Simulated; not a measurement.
A junction of GaAs and ZnSe (zinc blende or diamond type) with the (110) plane, the lattice of GaAs, an extra in-plane strain of -1 %, plain interfaces has a valence offset of -1.00 eV and a conduction offset of +0.19 eV (ZnSe less GaAs; cell of 7/7 layers).

Plane-wave PAW runs of the program at 420 eV without spin–orbit coupling: superlattices relaxed at PBE give the line-up of the potential, and HSE06 the edges of the strained bulks, on coarser meshes and at the points of PBE's edges. Conduction edges are the lowest valleys, and lattices are PBE's, which mostly lie over measured ones. Materials are held in the type named, stable or not, and perovskites are cubic and untilted by symmetry.

The pair is picked from cases where an offset moves by 0.05 eV or more; larger jumps than 0.2 eV per 1 % of strain, or 0.6 eV, are left out as doubtful line-ups.

Question: How do they change on going to an extra in-plane strain of 0 %, all else kept?

Answer: The valence offset stays within 0.05 eV, at -0.98 eV, and the conduction offset moves by +0.07 eV to +0.26 eV.
